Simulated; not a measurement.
A thermal frame of free sheet of monolayer 1H MoTe2, cell Te40Mo20, with vacuum along z, from MD with PBE, large-core Te at 540 K. Method: PBE, large-core Te (plane waves, PAW).

```yaml
plane_wave_cutoff: 420 eV
k-points: Γ only
Fermi-Dirac width: 0.050 eV
spin: not polarised; no spin-orbit coupling
```

A check of the k-sampling: on the last frame of the same run a denser mesh moved the PBE, large-core Te forces by 0.016 eV/Å rms and the free energy by 5 meV/atom.

```xyz
60
Lattice="17.7756 0.0000 0.0000 -7.1102 12.3153 0.0000 0.0000 0.0000 16.6158" Properties=species:S:1:pos:R:3 pbc="T T T"
Mo     0.4676     2.0561     8.4173
Te     2.2093     1.0265    10.2180
Te     2.2891     0.9468     6.6608
Mo    -1.3699     5.1660     8.3385
Te     0.4890     4.2183    10.1976
Te     0.3264     4.0892     6.5311
Mo    -3.2918     8.3056     8.3672
Te    -1.5594     7.2311    10.1570
Te    -1.4899     7.2247     6.5378
Mo    -4.8250    11.3296     8.4085
Te    -3.0890    10.1156    10.3145
Te    -3.1207    10.3250     6.5721
Mo     4.0303     2.0769     8.4252
Te     5.9310     1.0211    10.2623
Te     5.7784     1.0435     6.8063
Mo     2.1781     5.3457     8.2982
Te     3.9027     4.1852    10.2009
Te     3.8530     4.1371     6.5627
Mo     0.3608     8.2919     8.2911
Te     2.1106     7.3021    10.1691
Te     2.0738     7.3201     6.3453
Mo    -1.4342    11.2189     8.6281
Te     0.2716    10.1410    10.3611
Te     0.1618    10.3536     6.5492
Mo     7.6298     2.0749     8.5060
Te     9.2917     0.9423    10.2670
Te     9.2747     0.9523     6.6781
Mo     5.7304     5.2751     8.3509
Te     7.5608     4.2177    10.1711
Te     7.5337     4.1357     6.6021
Mo     3.9756     8.2090     8.4534
Te     5.6613     7.3887    10.1677
Te     5.5851     7.2589     6.4562
Mo     2.1141    11.1319     8.4164
Te     4.0409    10.4131    10.2345
Te     3.8715    10.2081     6.4463
Mo    11.0323     1.9827     8.3982
Te    12.7806     1.0534    10.2116
Te    12.7038     1.1503     6.3875
Mo     9.2581     5.1762     8.1974
Te    10.9583     4.1757    10.1412
Te    11.0490     4.0145     6.5037
Mo     7.3622     8.0777     8.3259
Te     9.2738     7.2925    10.0180
Te     9.2556     7.2164     6.5186
Mo     5.5643    11.4691     8.1396
Te     7.2644    10.2491     9.9081
Te     7.6534    10.2212     6.3247
Mo    14.5283     2.1393     8.3003
Te    16.2070     1.0086    10.1617
Te    16.4413     1.0543     6.5971
Mo    12.7419     5.1152     8.3446
Te    14.4938     4.1501    10.1118
Te    14.5374     4.0850     6.6491
Mo    11.0790     8.2157     8.3830
Te    12.8058     7.1025    10.3070
Te    12.8053     7.1223     6.5864
Mo     9.2966    11.3100     8.3429
Te    11.2472    10.3128    10.1835
Te    11.2110    10.2986     6.5358
```

Give the forces on atoms 1, 3, 22, 23, 26, 28, 30, 33, 38, 40, 44, 45, 47, 48, 50, 57 (eV/Å), the Kohn-Sham gap at the supercell's Γ point.


| atom | Fx Fy Fz |
|---|---|
| Mo1 | -0.654 0.250 0.125 |
| Te3 | -0.281 1.269 -0.728 |
| Mo22 | 0.654 0.439 -2.336 |
| Te23 | 1.074 0.078 -0.488 |
| Te26 | 0.387 -0.228 -0.108 |
| Mo28 | -0.676 -0.579 0.239 |
| Te30 | -1.121 -0.635 -0.792 |
| Te33 | 0.255 -0.501 0.171 |
| Te38 | 0.333 -0.023 -0.642 |
| Mo40 | 0.999 0.011 2.329 |
| Te44 | -0.513 -0.881 1.133 |
| Te45 | 0.217 0.370 -0.428 |
| Te47 | 0.981 0.581 0.207 |
| Te48 | -0.930 0.279 1.531 |
| Te50 | 0.923 0.277 -0.260 |
| Te57 | -0.195 0.470 -0.499 |
Kohn-Sham gap at the supercell's Γ point: 0.91 eV
